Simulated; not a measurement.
zinc blende GaAs, (110) cell (the substrate's cell is 0.1 % off cubic on its mesh, so the two in-plane strains differ), on its own PBE lattice.

```yaml
crystal:
  lattice:
    - [4.06417, 0.00000, 0.00000]
    - [0.00000, 5.74176, 0.00000]
    - [0.00000, 0.00000, 4.06417]
  atoms:
    - { symbol: Ga, position: [0.00000, 0.00000, 0.00000] }
    - { symbol: As, position: [0.50000, 0.25000, 0.00000] }
    - { symbol: Ga, position: [0.50000, 0.50000, 0.50000] }
    - { symbol: As, position: [0.00000, 0.75000, 0.50000] }
```

Methods: PBE (plane waves to 420 eV, PAW); r2SCAN (plane waves to 500 eV, PAW); PBE with spin-orbit coupling (plane waves to 420 eV, PAW); HSE06 (plane waves to 420 eV, PAW); HSE06 with spin-orbit coupling (plane waves to 420 eV, PAW). Geometries and values that name no level are of the first. Values not marked SOC have no spin–orbit coupling; PBE gaps are too small against experiment. Its k-point mesh 8×6×8, Fermi–Dirac width 0.01 eV. HSE06 ran on meshes of its own (5×4×5, 4×3×4); its edges and gaps are taken over the mesh and over extra points off it, mostly where PBE has its edges.

All levels ran on one geometry.

```csv
level,mesh,gap (eV),valence edge over the mean potential (eV),conduction edge (eV)
PBE,8×6×8,0.16,1.59,1.74
r2SCAN,8×6×8,0.63,1.34,1.97
HSE06,5×4×5,___,___,___
PBE+SOC,8×6×8,0.05,–,–
HSE06+SOC,4×3×4,___,___,___
```

Task: Some entries are withheld; supply them.

Result: 
- HSE06, gap (eV): 1.00
- HSE06, valence edge over the mean potential (eV): 1.20
- HSE06, conduction edge (eV): 2.19
- HSE06+SOC, gap (eV): 0.90
- HSE06+SOC, valence edge over the mean potential (eV): 1.32
- HSE06+SOC, conduction edge (eV): 2.21

Task: How far does the split-off band lie under the valence top at Γ?

Result: 0.37 eV (HSE06+SOC).
